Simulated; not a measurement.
Partial pair distribution functions of a relaxed model of amorphous B30O45, broadened by 0.06 Å; density 1.99 g/cm³. Computed with PBE-D3(BJ), scalar-relativistic without spin-orbit coupling (plane waves to 420 eV, PAW).

It comes from a melt-quench run on a machine-learned potential (CHGNet), relaxed afterwards by DFT. O atoms were pushed apart under 1.9 Å during the dynamics, to hinder bonds among them. The hot cell started wider than the set density and was brought back towards it in steps. It is the lowest in DFT energy of 2 quenches. It is a model cell: composition and starting density were chosen by hand, and all elements were melted together. The geometry includes D3(BJ) dispersion. Its density started from a set value of 2.08 and ended at 1.99 g/cm³. The quench (nominally 81 K/ps over its main leg) was far faster than any real one, so the model tends to hold more defects than a real film. Values belong to this one cell and scatter from quench to quench. The volume was free in the relaxation, at fixed shape. Stress components on the final sampling reach 2.1 GPa.

| r (Å) | g B-O | g B-B | g O-O |
|---|---|---|---|
| 1.10 | 0.00 | 0.00 | 0.00 |
| 1.20 | 0.35 | 0.00 | 0.00 |
| 1.30 | 8.60 | 0.00 | 0.00 |
| 1.40 | 14.09 | 0.00 | 0.00 |
| 1.50 | 1.58 | 0.00 | 0.00 |
| 1.60 | 0.01 | 0.00 | 0.00 |
| 1.70 | 0.00 | 0.00 | 0.00 |
| 1.80 | 0.00 | 0.00 | 0.00 |
| 1.90 | 0.00 | 0.00 | 0.00 |
| 2.00 | 0.00 | 0.00 | 0.00 |
| 2.10 | 0.00 | 0.00 | 0.00 |
| 2.20 | 0.00 | 0.03 | 0.30 |
| 2.30 | 0.00 | 0.61 | 3.57 |
| 2.40 | 0.00 | 2.74 | 5.74 |
| 2.50 | 0.01 | 4.53 | 1.29 |
| 2.60 | 0.18 | 2.42 | 0.05 |
| 2.70 | 0.43 | 0.69 | 0.16 |
| 2.80 | 0.56 | 0.08 | 0.35 |
| 2.90 | 0.86 | 0.00 | 0.56 |
| 3.00 | 1.21 | 0.04 | 1.07 |
| 3.10 | 1.64 | 0.18 | 1.23 |
| 3.20 | 1.16 | 0.41 | 1.21 |
| 3.30 | 0.70 | 0.65 | 1.06 |
| 3.40 | 0.73 | 0.99 | 0.69 |
| 3.50 | 1.20 | 0.69 | 0.63 |
| 3.60 | 1.91 | 0.78 | 0.70 |
| 3.70 | 2.13 | 0.98 | 0.60 |
| 3.80 | 1.24 | 1.00 | 0.79 |
| 3.90 | 0.97 | 1.57 | 0.80 |
| 4.00 | 0.95 | 1.42 | 0.85 |
| 4.10 | 0.76 | 0.96 | 0.85 |
| 4.20 | 0.79 | 1.25 | 0.97 |
| 4.30 | 0.89 | 1.20 | 1.29 |
| 4.40 | 0.87 | 1.10 | 1.58 |
| 4.50 | 1.02 | 1.15 | 1.49 |
| 4.60 | 0.97 | 1.14 | 1.41 |
| 4.70 | 0.88 | 1.05 | 1.26 |
| 4.80 | 0.86 | 1.27 | 1.03 |

Within 1.62 Å each B has 3.00 O neighbours on average.
